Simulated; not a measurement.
The starting structures come from a database of crystals and need not be the phases stable at ambient conditions.

 Where the default PAW files enter, the runs use the earlier of the program's two default sets.

Consider the following.

```xyz
10
Lattice="5.2279 0.0000 0.0000 -2.3304 4.6797 0.0000 0.0000 0.0000 4.8586" Properties=species:S:1:pos:R:3 pbc="T T T"
Si     3.4531     0.1249     1.3152
Si    -0.5557     4.5549     3.7445
Si    -1.4275     3.1467     1.3152
Si     4.3250     1.5330     3.7445
N      3.2125     0.4476     2.9881
N     -0.3150     4.2322     0.5588
N     -1.0313     3.0751     2.9881
N      3.9288     1.6046     0.5588
O      2.2927     3.7030     1.0752
O      0.6048     0.9768     3.5045
```

Space group of this cell: Cmc2_1. The cell is taken as given; by PBEsol its mean pressure is 2.2 GPa.

Computed with PBEsol (plane waves, PAW).

The current runs along the normal of the first two printed vectors; no spin-orbit coupling. Scaled by the factor s: the length along the current (ions clamped). Meshes 6×6×6 and 6×6 across the current in all rows.

```
s     mean pressure (GPa)  slowest mid-gap decay constant κ (1/Å)
----  -------------------  --------------------------------------
0.97                  9.5                                       ?
1.00                  2.2                                   0.381
1.03                 -3.7                                   0.351
```

### Question
Take the slope of the slowest mid-gap decay constant κ against ln s from the two given rows, extrapolate to s = 0.97, and say what the run there gives.

### Answer
Slope = (0.351 − 0.381) / ln 1.03 = -1.01 1/Å. The line gives 0.381 + (-1.01) × ln 0.97, about 0.41 1/Å. The run gives 0.411 1/Å, so κ is close to linear in ln s over this range.
